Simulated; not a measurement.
Starting structure for Al on the 1x1 (10-10) surface of wurtzite ZnO (cut with top plane O + Zn), one in a 2x1 cell, started at the site 'bridge Zn-Zn (span 3.3 Å) #2'.

Host crystal: wurtzite ZnO, with a band gap (PBE, scalar-relativistic without spin-orbit coupling).

```
CELL_PARAMETERS angstrom
      6.55898     0.00000     0.00000
      0.00000     5.29379     0.00000
      0.00000     0.00000    28.50000
ATOMIC_POSITIONS crystal
  O  0.25000 0.37743 0.33452
  O  0.75000 0.37743 0.33452
  Zn 0.25000 0.03125 0.34633
  Zn 0.75000 0.03125 0.34633
  O  0.00000 0.87215 0.36753
  O  0.50000 0.87215 0.36753
  Zn 0.00000 0.49479 0.36289
  Zn 0.50000 0.49479 0.36289
  O  0.00000 0.37176 0.43285
  O  0.50000 0.37176 0.43285
  Zn 0.00000 0.99599 0.43628
  Zn 0.50000 0.99599 0.43628
  O  0.25000 0.87015 0.46746
  O  0.75000 0.87015 0.46746
  Zn 0.25000 0.49048 0.46515
  Zn 0.75000 0.49048 0.46515
  O  0.25000 0.37015 0.53254
  O  0.75000 0.37015 0.53254
  Zn 0.25000 0.99048 0.53485
  Zn 0.75000 0.99048 0.53485
  O  0.00000 0.87176 0.56715
  O  0.50000 0.87176 0.56715
  Zn 0.00000 0.49599 0.56372
  Zn 0.50000 0.49599 0.56372
  O  0.00000 0.37215 0.63247
  O  0.50000 0.37215 0.63247
  Zn 0.00000 0.99479 0.63711
  Zn 0.50000 0.99479 0.63711
  O  0.25000 0.87743 0.66548
  O  0.75000 0.87743 0.66548
  Zn 0.25000 0.53125 0.65367
  Zn 0.75000 0.53125 0.65367
  Al 0.12500 0.26302 0.71952
```

Method: PBE (plane waves to 420 eV, PAW).

Slab: 33 atoms, 9.4 Å thick at the start under the adsorbate (thin: gaps and levels are the slab's own); k 3x4x1, smearing 0.01 eV, dipole-corrected; 16 atoms held, the rest relaxed; no symmetry held; spin-polarised, no spin-orbit, no U, no dispersion correction. Held atoms (counted from 1): 1, 2, 3, 4, 5, 6, 7, 8, 9, 10, 11, 12, 13, 14, 15, 16.

**Question.** Which atoms move most when this structure relaxes, how far, and what energy is gained?

**Answer.** the energy falls by 1.65 eV. The run ends with a moment of 0.8 μB a cell, a value that depends on the mesh. At the end it is bonded to O + Zn. In PBE it is, or lies within 0.03 eV of, the lowest of the starts that converged. Moves over a fifth of the largest (Å, atoms counted from 1):

```
atom     Δx     Δy    Δz
----  -----  -----  ----
Al33   0.80  -1.11  0.07
Zn31  -0.01  -0.25  0.56
```

Path of the relaxation:

| step | E − E_final (eV) |
|---|---|
| 1 | 1.651 |
| 2 | 1.295 |
| 4 | 0.577 |
| 5 | 0.267 |
| 6 | 0.100 |
| 7 | 0.035 |
| 9 | 0.001 |
| 10 | 0.000 |
